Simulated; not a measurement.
Start from InBi (space group P4/nmm, No. 129; a = 4.922 Å, c = 4.860 Å; relaxed with 0.1 eV smearing). Axes: x, y, z lie along a, b, c of the conventional cell.

Calculations: PBE-D3(BJ) (PAW; 420 eV plane waves; no spin-orbit coupling), earlier PAW set.

Strains are applied to the cell and any free atomic positions relax; under biaxial strain the out-of-plane vector relaxes too.

One change was made to it. Results:

The energy grows by 18 meV/atom; the pressure (mean of the normal stresses, compression positive) goes from zero to -2.5 GPa.

**Question.** What was done to the base?
A) isotropic strain +2.42 %
B) isotropic strain +2.04 %
C) biaxial strain +3.82 %, plane normal [001], relaxed out of plane
D) tensor shear ε_xy = +0.71 %

**Answer.** A, isotropic strain +2.42 %. For comparison, the energy relative to the base in the other runs: isotropic strain +2.04 % gives +13 meV/atom; tensor shear ε_xy = +0.71 % gives +0.4 meV/atom; biaxial strain +3.82 %, plane normal [001], relaxed out of plane gives +12 meV/atom.

Stability against distortions was not tested.
